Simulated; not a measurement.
BP under load (space group R3m), r2SCAN with spin-orbit coupling, rigid bands. Condition of this run: biaxial stress in (111) of 4 GPa (compression positive) (the target of the relaxation). Band gap 1.32 eV, N_c = 4.23e19 cm⁻³ and N_v = 1.35e19 cm⁻³ at 300 K, direction-averaged conductivity masses of 0.327 mₑ (electrons) and 0.374 mₑ (holes). Take k_BT = 0.02585 eV.

Task: Find the intrinsic carrier density and the intrinsic Fermi level.

Result: n_i = √(N_c N_v) exp(−E_g/2k_BT) = 2.39e19 × exp(−25.53) = 2.0e8 cm⁻³. The level lies (k_BT/2) ln(N_v/N_c) = -15 meV from mid-gap (positive towards the conduction band). Each 0.1 eV added to the gap lowers n_i by a factor of 6.9.

Task: What thermal injection velocity √(2k_BT/πm) limits a ballistic channel?

Result: 9.41e6 cm/s for electrons and 8.80e6 cm/s for holes, a ratio of √(m_h/m_e) = 1.07, for dilute carriers and direction-averaged masses. Under this load holes are much lighter in the (111) plane than along its normal, so the order of the two carriers in a real channel depends on its direction.

Task: What built-in voltage has an abrupt junction with N_A = 1e16 and N_D = 1e17 cm⁻³, all dopants ionised?

Result: V_bi = E_g/e − (k_BT/e) ln(N_c N_v/(N_A N_D)) = 1.32 − 0.02585 × 13.26 = 0.98 V, for the computed gap.

Rigid bands with the computed gap; masses take one relaxation time for all states. Geometry: cell and atoms relaxed with PBEsol.
